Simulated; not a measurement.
Consider BN in the zinc blende structure (space group F-43m, No. 216; a = 3.606 Å). Axes: x, y, z lie along the cube axes.

All numbers come from PBEsol, scalar-relativistic without spin-orbit coupling.

Base values:

The band gap comes out as 4.30 eV and the smallest direct gap comes out as 8.81 eV.

Now apply this change: a free-standing slab of 3 layers (6 atoms, 2 a layer) is cut normal to [110], with 15 Å of vacuum and the in-plane cell held at bulk.

What does the calculation give for the excess energy per area of both faces, band gap, smallest direct gap and gap character after the change?

The excess energy per area of both faces (slab less bulk energy over the cell's area: twice a surface energy) comes out as 6.81 J/m²; the band gap falls by 3.90 eV, from 4.30 eV to 0.40 eV; the smallest direct gap decreases by 8.22 eV, from 8.81 eV to 0.59 eV; the gap character amounts to indirect, Z → X.

Slab and bulk use different k-meshes, which limits the precision of the excess energy. No phonon test of stability was made. Labels are those of the standard path for the cell's own space group.
